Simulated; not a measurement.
**Ag: tensor shear ε_xy = +0.57 %**

Consider Ag in the fcc (Cu type) structure (space group Fm-3m, No. 225; a = 4.148 Å; relaxed with 0.1 eV smearing). Axes: x, y, z lie along the cube axes.

One thing is altered: a pure shear with ε_xy = ε_yx = 0.0057, atoms relaxed at fixed cell.

The values are results of PBE (PAW; 420 eV plane waves; no spin-orbit coupling), not measurements. k-mesh 27×27×27 (Γ-centred); smearing 0.1 eV (Fermi–Dirac).

| quantity | base | changed | shift |
|---|---|---|---|
| volume per atom | 17.85 Å³ | 17.85 Å³ | 0.00 Å³ |
| space group | Fm-3m (No. 225) | Immm (No. 71) | – |
| energy relative to the base (free energy F) | 0 meV/atom | +0.3 meV/atom | +0.3 meV/atom |
| pressure (mean of the normal stresses, compression positive) | 0.0 GPa | 0.0 GPa | 0.0 GPa |
| band gap | zero | zero | – |
| stress (xx, yy, zz, yz, xz, xy; compression positive) | – | (0.0, 0.0, 0.0, 0.0, 0.0, -0.4) GPa | – |

The cells carry an imposed strain or load. No phonon test of stability was made.
